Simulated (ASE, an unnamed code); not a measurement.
A thermal frame of TiB2 (AlB2 type), cell Ti36B72, begun in the crystal structure [in the CHGNet run: it stayed crystalline; mean temperature 299 K (target 300 K); density 4.45 g/cm³], from MD with the machine-learned potential CHGNet 0.3.0 in ASE at 300 K. Calculation: PBE (plane waves, PAW; the unnamed code).

* **plane-wave cutoff**: 420 eV
* **k-points**: one point, (1/4, 1/4, 1/4)
* **Fermi-Dirac width**: 0.086 eV
* **spin**: not polarised; no spin-orbit coupling

A check of the k-sampling: on the last frame of the same run a denser mesh moved the PBE forces by 0.057 eV/Å rms, the static pressure by 0.05 GPa and the free energy by 2 meV/atom. CHGNet's forces on these frames are only 0.43 times the DFT ones, so the atoms are displaced more than DFT's own dynamics would at this temperature.

```xyz
108
Lattice="9.1260 0.0000 0.0000 0.0000 10.5382 0.0000 0.0000 0.0000 9.7037" Properties=species:S:1:pos:R:3 pbc="T T T"
Ti    -0.1953     0.1518     0.0043
B      1.3578     0.8402     1.7334
B     -0.0313     1.8422     1.6934
Ti     1.5885     2.6407     0.1049
B     -0.0211     3.6173     1.5997
B      1.5966     4.5292     1.6055
Ti    -0.0310     0.0441     3.2582
B      1.5088     1.1069     4.9978
B     -0.1651     1.7475     4.9118
Ti     1.5851     2.8148     3.3554
B     -0.0530     3.6746     4.9380
B      1.4817     4.5244     4.9722
Ti    -0.0676     0.0609     6.4918
B      1.4451     0.8967     8.2387
B      0.0584     1.9235     8.1061
Ti     1.5092     2.7154     6.4567
B     -0.0163     3.5830     8.1935
B      1.5493     4.4634     8.1976
Ti     0.0181     5.4823     0.0866
B      1.5503     6.2822     1.6045
B     -0.0512     7.1711     1.6229
Ti     1.5663     8.1244     0.0167
B     -0.0478     8.9244     1.6213
B      1.5360     9.6847     1.7496
Ti    -0.0361     5.2849     3.3374
B      1.5025     6.2385     4.9321
B      0.0353     7.1086     5.0044
Ti     1.4934     7.9342     3.4259
B      0.0698     8.7800     4.8877
B      1.5005     9.8687     4.8663
Ti    -0.0542     5.2943     6.5894
B      1.6396     6.1997     8.0663
B      0.0230     7.0570     8.0986
Ti     1.6641     7.9960     6.4800
B      0.0403     8.7694     8.1350
B      1.5031     9.8045     8.2053
Ti     2.9376     0.1033     0.1170
B      4.5993     0.8749     1.6248
B      2.9882     1.8121     1.7587
Ti     4.5837     2.6491    -0.0137
B      3.0294     3.5550     1.7079
B      4.5035     4.4616     1.5869
Ti     2.9351     0.1471     3.3419
B      4.5568     0.9880     4.9528
B      3.0000     1.9188     5.0185
Ti     4.5540     2.6754     3.1482
B      3.0332     3.6966     4.8867
B      4.5444     4.3908     5.0509
Ti     3.0807     0.2023     6.5808
B      4.5733     1.0051     8.1467
B      2.9826     1.7792     8.0901
Ti     4.5683     2.7324     6.5425
B      3.0671     3.5830     8.0072
B      4.6119     4.4432     8.0026
Ti     3.0064     5.3389    -0.0781
B      4.6529     6.1936     1.6112
B      3.1139     7.1511     1.6165
Ti     4.6056     7.9734    -0.0440
B      2.9781     8.8597     1.7578
B      4.5212     9.7506     1.5597
Ti     3.0580     5.3713     3.2361
B      4.5698     6.2415     4.8634
B      3.0415     7.1693     4.8349
Ti     4.5522     7.9891     3.2319
B      2.9388     8.9459     4.8764
B      4.5320     9.8172     4.7906
Ti     3.0694     5.2591     6.4555
B      4.6424     6.1861     8.1723
B      3.0252     7.1836     8.0578
Ti     4.6095     7.9740     6.3317
B      3.0367     8.9600     8.1301
B      4.5629     9.7022     8.0805
Ti     5.9869     0.2149    -0.1760
B      7.5874     0.9698     1.6525
B      6.0747     1.8704     1.6714
Ti     7.6905     2.7213     0.0424
B      6.1121     3.5781     1.6100
B      7.6395     4.5272     1.7480
Ti     6.0654     0.1230     3.1759
B      7.5104     0.8494     4.8902
B      6.0523     1.8562     4.7870
Ti     7.7093     2.7382     3.2514
B      6.1249     3.5587     4.8117
B      7.5879     4.6138     4.7959
Ti     6.1151     0.0410     6.3663
B      7.7098     0.9244     8.0618
B      6.1236     1.8015     8.0717
Ti     7.4318     2.7040     6.4752
B      6.1525     3.5378     8.1793
B      7.6700     4.4774     8.2202
Ti     6.0562     5.3172     0.0382
B      7.6376     6.1928     1.6062
B      6.1668     7.0521     1.5859
Ti     7.6147     8.1244     0.0038
B      6.0864     8.9514     1.5569
B      7.6169     9.7502     1.7060
Ti     5.9975     5.3306     3.2941
B      7.5846     6.3061     4.9354
B      6.1296     7.1337     4.8754
Ti     7.5862     7.9580     3.3036
B      6.0207     8.9117     4.8517
B      7.5836     9.5676     4.9053
Ti     5.9152     5.3115     6.4474
B      7.6745     6.2560     8.1622
B      6.0725     7.0763     8.1091
Ti     7.6926     7.9321     6.6344
B      6.0474     8.8333     8.0426
B      7.6085     9.7802     8.1271
```

Task: Give the forces on atoms 1, 3, 7, 8, 11, 18, 21, 23, 29, 42, 48, 65, 79, 80, 81, 105 (eV/Å), the static pressure (no kinetic part).

Result: 
| atom | Fx Fy Fz |
|---|---|
| Ti1 | 3.112 -0.878 0.833 |
| B3 | 0.418 0.083 -0.243 |
| Ti7 | -0.478 0.414 1.225 |
| B8 | -1.039 -1.994 -1.068 |
| B11 | -0.179 -1.374 -0.144 |
| B18 | -0.288 -0.373 -0.978 |
| B21 | 1.139 -0.355 0.518 |
| B23 | 0.722 -1.073 0.501 |
| B29 | -1.334 1.824 0.614 |
| B42 | 1.279 -0.290 0.367 |
| B48 | 0.627 1.221 -2.758 |
| B65 | 1.874 -0.252 0.115 |
| Ti79 | -0.148 -0.788 1.248 |
| B80 | 0.911 0.770 -0.730 |
| B81 | 0.329 -0.703 0.536 |
| B105 | 1.073 0.361 -0.108 |
* **static pressure (no kinetic part)**: 0.95 GPa
